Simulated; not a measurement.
## SnSe2 (1×1) on ZrSe2 (1×1), started at parallel, no shift (ZrSe2 octahedral (1T); SnSe2 octahedral (1T); with Se of the lower layer towards Se of the upper; facing atoms over hollows or bridges; layers strained to one cell)

Values marked by level come from PBE+D3(BJ) (plane waves to 420 eV, PAW); PBE+D3(BJ) with spin-orbit coupling (plane waves to 420 eV, PAW); HSE06 (plane waves to 420 eV, PAW). Geometries and values that name no level are of the first. Values not marked SOC have no spin–orbit coupling. Its k-point mesh 9×9×1, Fermi–Dirac width 0.01 eV. HSE06 ran on meshes of its own (9×9×1); its edges and gaps are taken over the mesh and over extra points off it, mostly where PBE has its edges. A dipole correction is on.

```
Quantity                                                                                                                                     Value
---------------------------------------------------------------------------------------------------  ---------------------------------------------
gap between facing atomic planes                                                                                                            2.89 Å
step of the vacuum level across the stack (top less bottom)                                                                               +0.01 eV
in-plane strain of SnSe2 against the same sheet relaxed alone                                                                               -1.8 %
interaction energy of the frozen layers                                                                                               -24.8 meV/Å²
interaction energy without the D3 term at this geometry                                                                                +3.4 meV/Å²
PBE gap over the mesh and listed points off it                                                       0.29 eV, indirect (lowest direct gap 0.92 eV)
valence and conduction edges under the vacuum level of the lower face                                                             5.56 and 5.27 eV
HSE06 gap at the same geometry                                                                                                             0.92 eV
PBE+SOC gap at the same geometry                                                                                                           0.14 eV
valence and conduction offsets, upper less lower, from the shift of the potential inside the sheets                             -0.24 and +0.06 eV
pair of offsets from the separate layers' vacuum levels                                                                         -0.25 and +0.05 eV
```

```xyz
6
Lattice="3.7550 0.0000 0.0000 -1.8775 3.2520 0.0000 0.0000 0.0000 27.4400" Properties=species:S:1:pos:R:3 pbc="T T T"
Se     1.8775     1.0840     9.0718
Zr     0.0000     0.0000    10.6646
Se     0.0000     2.1680    12.2570
Se     1.8775     1.0840    15.1446
Sn     0.0000     0.0000    16.7650
Se     0.0000     2.1680    18.3870
```
